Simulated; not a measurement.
Subject: the formation energy of AlPt3 (Cu3Au type, Pm-3m) from the elements. Reaction: Al (fcc) + 3 Pt (fcc) → AlPt3 (Cu3Au type). The sign is products less reactants. The value is per atom of the solid.

AlPt3 (Cu3Au type, Pm-3m), 4 atoms in the cell; this is a cell from a database of computed structures that this text hasn't matched to a measured one, k-point mesh 12×12×12 on the run's own vectors.
```xyz
4
Lattice="3.9202 0.0000 0.0000 0.0000 3.9202 0.0000 0.0000 0.0000 3.9202" Properties=species:S:1:pos:R:3 pbc="T T T"
Al     0.0000     0.0000     0.0000
Pt     0.0000     1.9601     1.9601
Pt     1.9601     0.0000     1.9601
Pt     1.9601     1.9601     0.0000
```

Al (fcc, Fm-3m), 1 atom in the cell, k-point mesh 26×26×26 on the run's own vectors. Conventional cell: a = 4.0416 Å, b = 4.0416 Å, c = 4.0416 Å, α = 90.00°, β = 90.00°, γ = 90.00°.

Pt (fcc, Fm-3m), 1 atom in the cell, k-point mesh 26×26×26 on the run's own vectors. Conventional cell: a = b = c = 3.972 Å, α = β = γ = 90.00°.

Plane-wave PAW calculations with the program, its default PAW set, cutoff 420 eV. The structures are at rest with PBE. Neutral cells; Fermi-Dirac smearing of at most 0.10 eV in the solids, energies taken to zero width. A dispersion term (D3(BJ), or D4 for r2SCAN) was computed beside these levels and is taken off wherever the name lacks it. Static lattices, no vibrational contributions. Spin-orbit coupling is left out.

Q: Predict the value from PBE.

A: -0.68 eV/atom, for Al (fcc) + 3 Pt (fcc) → AlPt3 (Cu3Au type).
